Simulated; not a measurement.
**silicon (1 1 1) on zinc-blende AlSb (1 1 1) (film strained to the substrate, faces as cut)**

A periodic stack without vacuum, silicon (1 1 1) on zinc-blende AlSb (1 1 1) (film strained to the substrate, faces as cut): substrate slab Al12Sb12, film Si32, surface cells [[-2, 1], [-1, -1]] and [[0, -2], [2, -2]], film strained by -1.4 and -1.4 %, faces Al/Sb and Si/Si as cut (like faces can put a slab off its formula).

The start was prepared with a machine-learned potential, and the result is one local minimum, with the in-plane cell held and forces under 0.04 eV/Å; the film can end far from its bulk form.

Methods: PBE (plane waves to 420 eV, PAW); HSE06 (plane waves to 420 eV, PAW). Geometries and values that name no level are of the first. Scalar-relativistic, without spin–orbit coupling. Its k-point mesh 4×4×1, Fermi–Dirac width 0.05 eV. HSE06 ran on meshes of its own (5×5×5, 3×3×5); its edges and gaps are taken over the mesh and over extra points off it, mostly where PBE has its edges.

| Quantity | Value |
|---|---|
| interface area | 50.3 Å² |
| period | 28.10 Å |
| gaps between the outermost planes at the two interfaces | 1.96 and 2.15 Å |
| Al–Si contacts across the interfaces within 1.22 times the sum of covalent radii | 3, mean 2.52 Å |
| Sb–Si contacts across the interfaces within 1.22 times the sum of covalent radii | 3, mean 2.71 Å |
| two interfaces | unlike, so that offsets are their mean |
| valence offset, film less substrate (PBE, at the middle of a substrate layer that carries a field) | +0.35 eV |
| valence offset, film less substrate (HSE06 edges on the PBE line-up, at the middle of a substrate layer that carries a field) | +0.37 eV |
| conduction offset (HSE06 edges on the PBE line-up, at the middle of a substrate layer that carries a field) | -0.42 eV |
| spin-polarised check at this geometry | falls back to no moment |
| slope of the mean potential energy in the substrate | -1.8 MV/cm × e |

```xyz
56
Lattice="7.6151 0.0036 0.3653 3.8118 6.6025 0.0298 -1.2331 -3.1977 28.1533" Properties=species:S:1:pos:R:3 pbc="T T T"
Al     7.3472     3.2469     1.4513
Al     3.5260     1.0230     1.3253
Al     3.4253     5.6415     1.0152
Al     5.8406     1.2036     5.1083
Al     5.8150     5.5701     4.8152
Al     2.0794     3.4063     4.6781
Al     8.2048     5.6586     8.5489
Al     4.3929     3.4973     8.4893
Al     0.6306     1.2758     8.3152
Al     6.7030     3.4290    12.1446
Al     3.0815     1.3092    12.0602
Al    -0.9565    -0.7602    11.9037
Sb     5.9696     1.1563     2.4568
Sb     5.9259     5.4798     2.1088
Sb     2.2572     3.3554     1.9709
Sb     8.3177     5.5868     5.8605
Sb     4.5169     3.4339     5.8126
Sb     0.7702     1.2205     5.6199
Sb     6.9014     3.4802     9.4587
Sb     3.1275     1.2829     9.3610
Sb     3.0681     5.7306     9.2411
Sb     5.4199     1.3562    13.4645
Sb     1.5928    -0.8386    12.7378
Sb     1.6765     3.5175    12.6633
Si     6.3786     3.2394    15.4975
Si     8.7129     3.6668    15.5586
Si     4.1261    -0.6862    15.5326
Si     9.4136    -1.1142    15.6752
Si     5.9989     2.9215    17.7682
Si     9.6726     3.0417    17.7594
Si     4.1459    -0.3069    17.8300
Si     8.1311    -0.4217    17.6912
Si     2.1977     0.8630    18.3660
Si     6.1493     0.7044    18.4654
Si     4.0227     4.0387    18.2769
Si     7.7980     4.1051    18.7182
Si     2.1156     0.8803    20.7587
Si     5.9717     0.8047    20.8444
Si     3.9698     4.1076    20.6382
Si     7.7406     4.0982    21.0553
Si     5.8574    -1.3747    21.6727
Si     1.9651    -1.3297    21.5644
Si     7.7626     1.9005    21.8769
Si     4.0480     1.9695    21.6003
Si     5.7109    -1.3546    23.9825
Si     1.8122    -1.2468    23.9388
Si     7.6560     1.9298    24.2390
Si     4.0039     2.1032    24.0236
Si     5.8812     3.2618    24.9969
Si     9.5619     3.0849    24.9533
Si     3.7740    -0.1541    24.5776
Si     7.4221    -0.2547    25.1404
Si     6.8055     3.8683    27.1993
Si     9.2658     3.5558    27.2415
Si     4.0586    -0.6818    26.8055
Si     6.3667    -0.7780    27.2930
```
